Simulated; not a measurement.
Start of a relaxation of (Mg,Zn,Cd)O alloy cell Cd6Mg3Zn7O16 (rock salt start), prepared with a machine-learned potential:

```
CELL_PARAMETERS angstrom
     -4.53293     4.58451     4.51731
      4.53170    -4.58484     4.51630
      4.53118     4.58310    -4.51757
ATOMIC_POSITIONS crystal
  Cd 0.00262 0.24997 0.75322
  Cd 0.00179 0.50703 0.50988
  Zn 0.01255 0.76440 0.26172
  Mg 0.27564 0.01694 0.74225
  Zn 0.02656 0.00612 0.02258
  Mg 0.24604 0.25162 0.48589
  Zn 0.26187 0.55230 0.27143
  Cd 0.50631 0.75209 0.75979
  Mg 0.25176 0.76633 0.01414
  Zn 0.50549 0.02167 0.50652
  Cd 0.50036 0.24699 0.24684
  Zn 0.76590 0.50842 0.80172
  Cd 0.49349 0.49388 0.00388
  Cd 0.75572 0.75999 0.51742
  Zn 0.76195 0.99352 0.25672
  Zn 0.78672 0.24895 0.02629
  O  0.48662 0.75912 0.23801
  O  0.45282 0.97554 0.96854
  O  0.49286 0.26478 0.71260
  O  0.76301 0.47558 0.21960
  O  0.45169 0.49521 0.45433
  O  0.76765 0.76098 0.02420
  O  0.72929 0.02694 0.75839
  O  0.99176 0.21638 0.23867
  O  0.73869 0.21129 0.47265
  O  0.02657 0.51991 0.02708
  O  0.96728 0.71904 0.77112
  O  0.24029 0.99209 0.24898
  O  0.01327 0.98808 0.49709
  O  0.22738 0.19497 0.95943
  O  0.24604 0.48316 0.73048
  O  0.25000 0.77670 0.49854
```

Level of theory: PBE (plane waves to 420 eV, PAW). Spin–orbit coupling is left out. Its k-point mesh 3×3×3, Fermi–Dirac width 0.01 eV.

Held fixed: nothing of the cell; free forces relaxed under 0.03 eV/Å.

Question: What does it relax into, and how much energy is released?

Answer: The energy falls by 0.087 eV, and the end has space group P1.

```
CELL_PARAMETERS angstrom
     -4.52059     4.59818     4.45541
      4.52917    -4.60427     4.47011
      4.51328     4.59702    -4.46152
ATOMIC_POSITIONS crystal
  Cd 0.00037 0.25068 0.75687
  Cd 0.00103 0.50215 0.50432
  Zn 0.01039 0.75796 0.25791
  Mg 0.27043 0.01494 0.74149
  Zn 0.01908 0.00080 0.01740
  Mg 0.24767 0.24743 0.48579
  Zn 0.24962 0.53317 0.26399
  Cd 0.50862 0.75104 0.75771
  Mg 0.25383 0.76312 0.01065
  Zn 0.50331 0.01244 0.50199
  Cd 0.50124 0.24992 0.25054
  Zn 0.76958 0.50668 0.79934
  Cd 0.49599 0.49654 0.00428
  Cd 0.75293 0.75461 0.51108
  Zn 0.76624 0.99534 0.26476
  Zn 0.76391 0.23528 0.02115
  O  0.49121 0.76373 0.24231
  O  0.47009 0.99243 0.97279
  O  0.49537 0.26270 0.71642
  O  0.76456 0.48882 0.22732
  O  0.44889 0.49149 0.45558
  O  0.77302 0.76554 0.02156
  O  0.73012 0.02123 0.75423
  O  0.99063 0.22281 0.23715
  O  0.73967 0.21656 0.47754
  O  0.02366 0.51991 0.02695
  O  0.97506 0.72445 0.76984
  O  0.24117 0.99228 0.24785
  O  0.01625 0.99490 0.49468
  O  0.22816 0.20068 0.96516
  O  0.24797 0.49578 0.74450
  O  0.24994 0.77461 0.49682
```
